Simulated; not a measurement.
## Te: Te → Sb

Start from Te (space group P3_121, No. 152; a = 4.624 Å, c = 5.904 Å; made of chains).

One thing is altered: every Te is replaced by Sb; the structure is relaxed again.

All numbers come from r2SCAN (PAW; 500 eV plane waves; no spin-orbit coupling), earlier PAW set. Settings: 15×15×15 k-points, 0.05 eV Fermi–Dirac smearing, for the changed cell.

```yaml
volume_per_atom: 29.34 Å³ (base 36.44 Å³)
density: 6.89 g/cm³ (base 5.82 g/cm³)
space_group: Pm-3m (No. 221), simple cubic (base P3_121 (No. 152))
band_gap: zero (base 0.54 eV)
```

With Te present, leaving out spin-orbit coupling can change the band edges. The Sb cell relaxed from the Te chains to simple cubic with one atom per cell; it is not antimony's ordinary layered (A7) phase. Whether these cells are dynamically stable was not tested. No dispersion term is included, though Te is made of chains, so its spacings can come out too wide.
